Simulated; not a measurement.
bcc W (0 0 1) on tetragonal HfO2 (0 0 1), one O vacancy in the substrate at each interface (film strained to the substrate, started from cuts of the bulks and a machine-learned relaxation; slabs Hf24O38 and W30, which can lie off the formulas)

A periodic stack without vacuum, bcc W (0 0 1) on tetragonal HfO2 (0 0 1), one O vacancy in the substrate at each interface (film strained to the substrate, started from cuts of the bulks and a machine-learned relaxation; slabs Hf24O38 and W30, which can lie off the formulas): substrate slab Hf24O38, film W30, surface cells [[0, 2], [-2, 0]] and [[-2, 1], [-1, -2]], film strained by +1.2 and +1.2 %, outermost planes Hf/Hf and W/W as cut, which need not be the usual terminations and can put a slab off its formula.

The start was prepared with a machine-learned potential, and the result is one local minimum, with the in-plane cell held and forces under 0.04 eV/Å; the film can end far from its bulk form.

Calculation: PBE (plane waves to 420 eV, PAW). No spin–orbit coupling; the runs are not spin-polarised. Its k-point mesh 4×4×1, Fermi–Dirac width 0.05 eV.

interface area: 52.0 Å²
period: 25.13 Å
heights between the nearest atoms of the two slabs at the two interfaces: 1.75 and 1.85 Å
Hf–W contacts across the interfaces within 1.22 times the sum of covalent radii: 40, mean 3.10 Å
O–W contacts across the interfaces within 1.22 times the sum of covalent radii: 1, mean 2.15 Å

```
CELL_PARAMETERS angstrom
      7.20873    -0.00001     0.00292
      0.00001     7.20871     0.01983
      1.20762    -0.23292    25.13077
ATOMIC_POSITIONS crystal
  Hf 0.22385 0.15888 0.03784
  Hf 0.65159 0.27600 0.03291
  Hf 0.39618 0.73425 0.02774
  Hf 0.81281 0.85848 0.02863
  Hf 0.96123 0.49544 0.14234
  Hf 0.50042 0.48417 0.14238
  Hf 0.98588 0.98411 0.13902
  Hf 0.48716 0.99332 0.14121
  O  0.05584 0.24650 0.10519
  O  0.43077 0.24910 0.09636
  O  0.94175 0.74443 0.09680
  O  0.53084 0.73653 0.10184
  O  0.74057 0.43456 0.09406
  O  0.25408 0.92976 0.08391
  O  0.73505 0.05206 0.08345
  Hf 0.22277 0.22472 0.25078
  Hf 0.71165 0.24089 0.24177
  Hf 0.21232 0.74172 0.23659
  Hf 0.72377 0.72894 0.25312
  Hf 0.94206 0.49667 0.35796
  Hf 0.45493 0.48067 0.34418
  Hf 0.96226 0.97833 0.34400
  Hf 0.44676 0.99513 0.35900
  O  0.98853 0.30443 0.21420
  O  0.46383 0.25231 0.20043
  O  0.95964 0.75284 0.20077
  O  0.48971 0.79456 0.21058
  O  0.03574 0.25719 0.32271
  O  0.47241 0.21741 0.30500
  O  0.97609 0.71615 0.30427
  O  0.52892 0.75613 0.32246
  O  0.23386 0.56321 0.16253
  O  0.71374 0.50571 0.19320
  O  0.21619 0.00428 0.18677
  O  0.74038 0.04570 0.17914
  O  0.29393 0.50384 0.27358
  O  0.72498 0.47127 0.29478
  O  0.22352 0.96756 0.29104
  O  0.78747 0.00266 0.27950
  Hf 0.20130 0.25431 0.45699
  Hf 0.67242 0.24587 0.45257
  Hf 0.16171 0.76764 0.45515
  Hf 0.69942 0.73343 0.45869
  Hf 0.81332 0.59066 0.57284
  Hf 0.40097 0.44578 0.55818
  Hf 0.00379 0.14970 0.57404
  Hf 0.56912 0.01393 0.56858
  O  0.94771 0.32467 0.43310
  O  0.43270 0.26158 0.40725
  O  0.92547 0.76710 0.40645
  O  0.44715 0.82949 0.43524
  O  0.43889 0.20406 0.51271
  O  0.93812 0.70124 0.50558
  O  0.51880 0.72639 0.56087
  O  0.21107 0.56252 0.38443
  O  0.67698 0.51360 0.39716
  O  0.18207 0.01039 0.39705
  O  0.71572 0.06368 0.38400
  O  0.25872 0.51750 0.48947
  O  0.65649 0.48710 0.50115
  O  0.12031 0.03255 0.50188
  O  0.72285 0.00500 0.49312
  W  0.77424 0.59587 0.70383
  W  0.97187 0.19558 0.70490
  W  0.37474 0.39830 0.70408
  W  0.57077 0.99794 0.70409
  W  0.17425 0.79240 0.70537
  W  0.68327 0.29404 0.64381
  W  0.88313 0.89244 0.64710
  W  0.27815 0.09812 0.64774
  W  0.47905 0.70198 0.64589
  W  0.09163 0.48368 0.64418
  W  0.75193 0.59777 0.82975
  W  0.95150 0.19820 0.83025
  W  0.35186 0.39946 0.83007
  W  0.55128 0.99906 0.83013
  W  0.15116 0.79876 0.82974
  W  0.66226 0.29806 0.76886
  W  0.86069 0.89610 0.76915
  W  0.26217 0.09798 0.76932
  W  0.46160 0.69759 0.76880
  W  0.06202 0.49786 0.76869
  W  0.72829 0.58817 0.95206
  W  0.93974 0.19782 0.95300
  W  0.33039 0.41271 0.95431
  W  0.52767 0.00075 0.95417
  W  0.12712 0.80534 0.95128
  W  0.64225 0.29835 0.89506
  W  0.84054 0.89658 0.89459
  W  0.24254 0.10421 0.89492
  W  0.43920 0.70034 0.89469
  W  0.04088 0.50029 0.89323
```
